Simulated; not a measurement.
Input:

```
AlP
1.0
    0.00000     2.76045     2.76045
    2.76045     0.00000     2.76045
    2.76045     2.76045     0.00000
Al P
1 1
Cartesian
  0.00000   0.00000   0.00000
  4.14067   4.14067   4.14067
```

These are r2SCAN with spin-orbit coupling, rigid bands (plane waves, PAW) values and carry that method's errors. Condition of this run: hydrostatic pressure -2 GPa (the target of the relaxation). How the cell was made: cell and atoms relaxed with r2SCAN, then loaded as said.

Q: Predict the electron conductivity mass (n e² τ/σ) at 300 K, by direction if it differs.

A: 0.34 mₑ.

Q: Predict the hole conductivity mass (n e² τ/σ) at 300 K, by direction if it differs.

A: 0.70 mₑ.

Q: And the band gap?

A: 1.95 eV at this level; semilocal functionals usually fall short of the measured gap.

Rigid bands, one relaxation time for all states, no polarons.
